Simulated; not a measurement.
```xyz
11
Lattice="2.8673 0.0000 0.0000 -1.4336 2.4831 0.0000 0.0000 0.0000 35.5770" Properties=species:S:1:pos:R:3 pbc="T T T"
W      0.0000     1.6554     9.0574
C      1.4336     0.8277    10.4260
W      0.0000     1.6554    11.8698
C      1.4336     0.8277    13.2906
W      0.0000     1.6554    14.7207
C      1.4336     0.8277    16.1393
W      0.0000     1.6554    17.5498
Pt     0.0000     0.0000    19.7503
Pt     1.4336     0.8277    22.0302
Pt     0.0000     1.6554    24.2247
Pt     0.0000     0.0000    26.4552
```

Computed with PBE+D3(BJ) (plane waves to 420 eV, PAW). Scalar-relativistic, without spin–orbit coupling; with elements this heavy it can move edges by tenths of an eV. Its k-point mesh 18×18×1, Fermi–Dirac width 0.05 eV. A dipole correction is on.

Name the layers and their stacking, and give its binding.

Pt-slab (1×1) on WC-type WC(0001), W-ended-slab (1×1), started at antiparallel, no shift (facing atoms over hollows or bridges; layers strained to one cell); the local minimum reached from a spacing of 2.2 Å, and another start can end elsewhere.
The step of the vacuum level across the stack (top less bottom) is +0.76 eV and the in-plane strain of Pt-slab against the same thin slab relaxed alone is +5.9 %. The interaction energy of the frozen layers comes out as -414.1 meV/Å². The interaction energy without the D3 term at this geometry is -304.8 meV/Å² and the work functions of the lower and upper faces is 4.88 and 5.64 eV.
